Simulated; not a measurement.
Start of a relaxation of (ScN)6/(TiN)6 rock salt (001) superlattice on TiN:

```xyz
24
Lattice="3.0028 0.0000 0.0000 0.0000 3.0028 0.0000 0.0000 0.0000 26.8619" Properties=species:S:1:pos:R:3 pbc="T T T"
Sc     0.0000     0.0000     0.0000
N      1.5014     1.5014     0.0000
Sc     1.5014     1.5014     2.3532
N      0.0000     0.0000     2.3532
Sc     0.0000     0.0000     4.7063
N      1.5014     1.5014     4.7063
Sc     1.5014     1.5014     7.0595
N      0.0000     0.0000     7.0595
Sc     0.0000     0.0000     9.4127
N      1.5014     1.5014     9.4127
Sc     1.5014     1.5014    11.7659
N      0.0000     0.0000    11.7659
Ti     0.0000     0.0000    14.0044
N      1.5014     1.5014    14.0044
Ti     1.5014     1.5014    16.1282
N      0.0000     0.0000    16.1282
Ti     0.0000     0.0000    18.2520
N      1.5014     1.5014    18.2520
Ti     1.5014     1.5014    20.3758
N      0.0000     0.0000    20.3758
Ti     0.0000     0.0000    22.4996
N      1.5014     1.5014    22.4996
Ti     1.5014     1.5014    24.6234
N      0.0000     0.0000    24.6234
```

Computed with PBE (plane waves to 420 eV, PAW). Spin–orbit coupling is left out; the runs are not spin-polarised. Its k-point mesh 12×12×2, Fermi–Dirac width 0.05 eV.

Held fixed: cell quantities a, b, angles; free forces relaxed under 0.02 eV/Å.

Question: What does it relax into, and how much energy is released?

Answer: The energy falls by 0.052 eV, and the end has space group P4/nmm, which the start had and the run cannot lower.

```xyz
24
Lattice="3.0028 0.0000 0.0000 0.0000 3.0028 0.0000 0.0000 0.0000 26.6934" Properties=species:S:1:pos:R:3 pbc="T T T"
Sc     0.0000     0.0000     0.0458
N      1.5014     1.5014    -0.0278
Sc     1.5014     1.5014     2.3740
N      0.0000     0.0000     2.3306
Sc     0.0000     0.0000     4.6893
N      1.5014     1.5014     4.6725
Sc     1.5014     1.5014     7.0027
N      0.0000     0.0000     7.0196
Sc     0.0000     0.0000     9.3180
N      1.5014     1.5014     9.3615
Sc     1.5014     1.5014    11.6463
N      0.0000     0.0000    11.7199
Ti     0.0000     0.0000    13.8836
N      1.5014     1.5014    13.8894
Ti     1.5014     1.5014    16.0117
N      0.0000     0.0000    16.0008
Ti     0.0000     0.0000    18.1210
N      1.5014     1.5014    18.1378
Ti     1.5014     1.5014    20.2645
N      0.0000     0.0000    20.2477
Ti     0.0000     0.0000    22.3738
N      1.5014     1.5014    22.3847
Ti     1.5014     1.5014    24.5018
N      0.0000     0.0000    24.4961
```
